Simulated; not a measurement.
Take Ir in the fcc (Cu type) structure (space group Fm-3m, No. 225; a = 3.8716 Å; relaxed with 0.1 eV smearing) as the base. Axes: x, y, z lie along the cube axes.

(Cell as relaxed with PBE.)

Levels (PAW): PBE (420 eV, no spin-orbit coupling); PBEsol (420 eV, no spin-orbit coupling).

Each level relaxes its own structure.

```json
[
 {"base": "volume per atom", "PBE": "14.51 Å³", "PBEsol": "14.06 Å³"},
 {"base": "lattice parameter a", "PBE": "3.872 Å", "PBEsol": "3.831 Å"},
 {"base": "band gap", "PBE": "zero", "PBEsol": "zero"}
]
```

Perturbation: the cell is compressed by 4.46 % along x with no lateral relaxation; the atoms relax in the strained cell.

| quantity | PBE | PBEsol |
|---|---|---|
| energy relative to the base (free energy F) | +58 meV/atom | ? |
| shortest interatomic distance | 2.677 Å | ? |
| pressure (mean of the normal stresses, compression positive) | 18.2 GPa | ? |

Task: What does PBEsol give?

Result: 
- energy relative to the base (free energy F), PBEsol: +62 meV/atom
- shortest interatomic distance, PBEsol: 2.649 Å
- pressure (mean of the normal stresses, compression positive), PBEsol: 20.2 GPa

PBE's energy relative to the base lies 4.0 meV/atom below PBEsol's; PBE's shortest interatomic distance lies 0.028 Å above PBEsol's (1.1 %); PBE's pressure lies 2.0 GPa below PBEsol's. Neither level is exact; PBEsol is the comparison here, not a measurement.

Stability against distortions was not tested. All final runs are without spin polarisation.
